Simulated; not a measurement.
**BaO, pressure series**

Base system: BaO in the rock salt structure (space group Fm-3m, No. 225).

Space group Fm-3m (No. 225); a = b = c = 5.574 Å, α = β = γ = 90.00°

```
atom  site  symmetry       x       y       z
----  ----  --------  ------  ------  ------
Ba      4a      m-3m  0.0000  0.0000  0.0000
O       4b      m-3m  0.5000  0.5000  0.5000
```
(The calculation used a cell of 2 atoms; values per cell refer to that cell.)

Cell and atoms are relaxed at each pressure.

Levels (PAW): PBE (420 eV, spin-orbit coupling left out); r2SCAN (500 eV, spin-orbit coupling left out); HSE06 (420 eV, no SOC); PBE+SOC (420 eV, with spin-orbit coupling).

Band gaps by level, all at the geometries relaxed with PBE:

```tsv
case	PBE	r2SCAN	HSE06	PBE+SOC
base	2.10 eV	2.43 eV	3.37 eV	2.06 eV
pressure 3 GPa	1.97 eV	2.30 eV	3.24 eV	1.93 eV
pressure 15 GPa	1.49 eV	1.81 eV	2.75 eV	1.45 eV
pressure 30 GPa	0.96 eV	1.28 eV	2.19 eV	0.92 eV
pressure 50 GPa	0.35 eV	0.67 eV	1.55 eV	0.30 eV
pressure 75 GPa	zero	zero	–	zero
pressure 100 GPa	zero	zero	–	zero
```

Single points use the geometry relaxed with PBE. The hybrid gap comes from the SCF mesh plus the semilocal run's edge points and a few special points and is an upper bound. A case with no gap was solved on a k-mesh chosen for an insulator, which is coarse for it. The spin-orbit shifts are approximate. Load acts through the strain it causes; cell and atoms are relaxed under it. No phonon test of stability was made. The rock salt structure is kept at every pressure. Real BaO leaves it for other phases under strong compression, so the high-pressure rows describe a hypothetical crystal; those other phases were not computed. The runs without spin-orbit coupling are not spin-polarised. Gaps under 0.05 eV, about the width of the smearing, are given as zero. The zero or small gap of BaO under pressure 75 GPa and BaO under pressure 100 GPa can change with the level of theory.
